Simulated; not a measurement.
**Response to strain in TiC**

Start from TiC in the rock salt structure (space group Fm-3m, No. 225; a = 4.333 Å; relaxed with 0.1 eV smearing). Axes: x, y, z lie along the cube axes.

Strains are applied to the cell and any free atomic positions relax; under biaxial strain the out-of-plane vector relaxes too.

The values are results of an electronic-structure code, PBE, PAW, cutoff 420 eV, no SOC, not measurements.

Notes on the quantities. pressure: mean of the normal stresses.

```tsv
case	volume per atom	space group	pressure
base	10.17 Å³	Fm-3m (No. 225)	0.0 GPa
biaxial strain +0.21 %, plane normal [001]	10.20 Å³	I4/mmm (No. 139)	-0.8 GPa
isotropic strain −5.76 %	8.51 Å³	Fm-3m (No. 225)	…
isotropic strain −1.24 %	9.80 Å³	Fm-3m (No. 225)	10.1 GPa
isotropic strain +1.45 %	10.62 Å³	Fm-3m (No. 225)	-9.9 GPa
isotropic strain +5.04 %	11.79 Å³	Fm-3m (No. 225)	-27.4 GPa
uniaxial strain ε_xx = −0.92 %	10.08 Å³	I4/mmm (No. 139)	2.4 GPa
uniaxial strain ε_xx = −0.83 %	10.08 Å³	I4/mmm (No. 139)	2.2 GPa
uniaxial strain ε_zz = −1.73 %	9.99 Å³	I4/mmm (No. 139)	4.7 GPa
uniaxial strain ε_zz = −0.92 %	10.08 Å³	I4/mmm (No. 139)	2.4 GPa
```

Problem. Some entries are withheld; estimate them.

Solution. 
- isotropic strain −5.76 %, pressure: 63.5 GPa

Relaxations started from symmetric cells, and stability against distortions was not tested. No other phases were tried; the real material may already have changed phase under such loads. The final runs are not spin-polarised.
